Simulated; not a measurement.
The reference is InP in the zinc blende structure (space group F-43m, No. 216; a = 5.9070 Å). Axes: x, y, z lie along the cube axes.

Structures relaxed with r2SCAN (plane waves to 500 eV, PAW, without spin-orbit coupling).

Base:

Simulated powder pattern, Mo Kα, λ = 0.71073 Å (kinematic, ideal powder, no thermal factors, no anomalous dispersion; the 10 strongest lines at most, above 2 %, up to 2θ = 40°):

```
2θ (°)  I/Imax (%)    hkl
------  ----------  -----
11.96          100  (111)
13.82           26  (200)
19.59           61  (220)
23.02           52  (311)
24.06          8.0  (222)
27.85           11  (400)
30.40           22  (331)
31.21           11  (420)
34.28           22  (422)
36.43           16  (511)
```

After one change:

Simulated powder pattern, Mo Kα, λ = 0.71073 Å (kinematic, ideal powder, no thermal factors, no anomalous dispersion; the 10 strongest lines at most, above 2 %, up to 2θ = 40°):

```tsv
2θ (°)	I/Imax (%)
11.83	100
11.97	99
12.06	98
12.11	98
14.01	67
19.41	42
19.48	41
19.59	41
19.63	40
19.66	40
```

### Question
Which change produced these results?
(A) biaxial strain −1.70 %, plane normal [111]
(B) tensor shear ε_xz = +1.42 %
(C) isotropic strain +0.69 %
(D) strain tensor (xx, yy, zz, yz, xz, xy) = (+1.98, −1.28, −1.30, +1.12, +0.64, +0.31) %

### Answer
D, strain tensor (xx, yy, zz, yz, xz, xy) = (+1.98, −1.28, −1.30, +1.12, +0.64, +0.31) %. Its volume per atom is 25.60 Å³ against 25.76 Å³, and its space group is P1 (No. 1).

The strained cell was held fixed while the atoms relaxed.

The program is a code for electronic structure.
